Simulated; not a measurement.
**Response to strain in CsPbBr3**

The reference is CsPbBr3 in the cubic perovskite structure (space group Pm-3m, No. 221; a = 5.770 Å). Axes: x, y, z lie along the cube axes.

Strains are applied to the cell and any free atomic positions relax; under biaxial strain the out-of-plane vector relaxes too.

Method: LDA/PAW, without spin-orbit coupling.

Notes on the quantities. in-plane stress: mean in-plane stress (compression positive); energy relative to the base: free energy F.

```tsv
change	in-plane stress	energy relative to the base
base	–	0 meV/atom
biaxial strain −2.50 %, plane normal [111], relaxed out of plane	+0.5 GPa	+2.8 meV/atom
biaxial strain −2.00 %, plane normal [111], relaxed out of plane	+0.4 GPa	(withheld)
biaxial strain −1.50 %, plane normal [111], relaxed out of plane	+0.3 GPa	(withheld)
biaxial strain −1.00 %, plane normal [111], relaxed out of plane	+0.2 GPa	+0.4 meV/atom
biaxial strain −0.50 %, plane normal [111], relaxed out of plane	+0.1 GPa	+0.1 meV/atom
```

**Question.** Complete the table.

**Answer.** 
- biaxial strain −2.00 %, plane normal [111], relaxed out of plane, energy relative to the base: +1.8 meV/atom
- biaxial strain −1.50 %, plane normal [111], relaxed out of plane, energy relative to the base: +1.0 meV/atom

No phonon test of stability was made. Many cubic perovskites are stable only at high temperature; tilts and polar distortions were not tested. This is not the structure that CsPbBr3 has at room temperature and ambient pressure.
